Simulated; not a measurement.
Step 2 of the relaxation of H interstitial in hcp Os, charge 0: positions (Å) and forces (eV/Å). Level of theory: PBE, PAW (plane waves to 420 eV). 4×4×4 shifted k-points, no spin polarisation. The relaxation began from host sites. No random moves were made, so the site's symmetry is held. Other starts of this defect can end lower.

```
49
Lattice="8.2627 0.0000 0.0000 0.0000 9.5409 0.0000 0.0000 0.0000 8.6930" Properties=species:S:1:pos:R:3:forces:R:3 pbc="T T T"
Os    -0.0156     1.6033     1.0927    0.1828   -0.1936   -0.0493
Os    -0.0024     3.1851     3.2608   -0.0127   -0.0340    0.0249
Os     1.3693     0.8001     3.2714    0.0470   -0.0119   -0.2677
Os     1.3707     3.9835     1.0879    0.1134   -0.1593   -0.0108
Os    -0.0069     1.5967     5.4236   -0.0390   -0.0225   -0.0029
Os    -0.0069     3.1920     7.6047    0.0632   -0.2667    0.0046
Os     1.3180     0.8308     7.5689    0.7867   -0.4004    0.4357
Os     1.3748     3.9768     5.4313    0.0196   -0.0005   -0.0410
Os    -0.0069     6.3490     1.0883    0.0632    0.2667   -0.0046
Os    -0.0069     7.9443     3.2694   -0.0390    0.0225    0.0029
Os     1.3748     5.5641     3.2617    0.0196    0.0005    0.0410
Os     1.3180     8.7101     1.1241    0.7867    0.4004   -0.4357
Os    -0.0024     6.3559     5.4322   -0.0127    0.0340   -0.0249
Os    -0.0156     7.9377     7.6003    0.1828    0.1936    0.0493
Os     1.3707     5.5574     7.6051    0.1134    0.1593    0.0108
Os     1.3693     8.7408     5.4215    0.0470    0.0119    0.2677
Os     2.7542     1.6600     1.1234    0.0000   -0.8436   -0.4271
Os     2.7542     3.1916     3.2675    0.0000    0.0408    0.0064
Os     4.1392     0.8001     3.2714   -0.0470   -0.0119   -0.2677
Os     4.1377     3.9835     1.0879   -0.1134   -0.1593   -0.0108
Os     2.7542     1.6004     5.4204    0.0000   -0.0502    0.2578
Os     2.7542     3.2029     7.6007    0.0000   -0.2608    0.0467
Os     4.1905     0.8308     7.5689   -0.7867   -0.4004    0.4357
Os     4.1337     3.9768     5.4313   -0.0196   -0.0005   -0.0410
Os     2.7542     6.3380     1.0923    0.0000    0.2608   -0.0467
Os     2.7542     7.9405     3.2726    0.0000    0.0502   -0.2578
Os     4.1337     5.5641     3.2617   -0.0196    0.0005    0.0410
Os     4.1905     8.7101     1.1241   -0.7867    0.4004   -0.4357
Os     2.7542     6.3494     5.4255    0.0000   -0.0408   -0.0064
Os     2.7542     7.8809     7.5696    0.0000    0.8436    0.4271
Os     4.1377     5.5574     7.6051   -0.1134    0.1593    0.0108
Os     4.1392     8.7408     5.4215   -0.0470    0.0119    0.2677
Os     5.5241     1.6033     1.0927   -0.1828   -0.1936   -0.0493
Os     5.5108     3.1851     3.2608    0.0127   -0.0340    0.0249
Os     6.8856     0.7959     3.2608    0.0000    0.0508    0.0642
Os     6.8856     3.9771     1.0891    0.0000   -0.1023    0.0044
Os     5.5153     1.5967     5.4236    0.0390   -0.0225   -0.0029
Os     5.5154     3.1920     7.6047   -0.0632   -0.2667    0.0046
Os     6.8856     0.7979     7.6050    0.0000    0.0606    0.0289
Os     6.8856     3.9767     5.4308    0.0000   -0.0101    0.0193
Os     5.5154     6.3490     1.0883   -0.0632    0.2667   -0.0046
Os     5.5153     7.9443     3.2694    0.0390    0.0225    0.0029
Os     6.8856     5.5642     3.2621    0.0000    0.0101   -0.0193
Os     6.8856     8.7431     1.0880    0.0000   -0.0606   -0.0289
Os     5.5108     6.3559     5.4322    0.0127    0.0340   -0.0249
Os     5.5241     7.9377     7.6003   -0.1828    0.1936    0.0493
Os     6.8856     5.5638     7.6039    0.0000    0.1023   -0.0044
Os     6.8856     8.7450     5.4322    0.0000   -0.0508   -0.0642
H      2.7542     0.0000     0.0000    0.0000    0.0000    0.0000
```

The cell's energy here lies 0.15 eV above the relaxed end, reached after 4 steps.
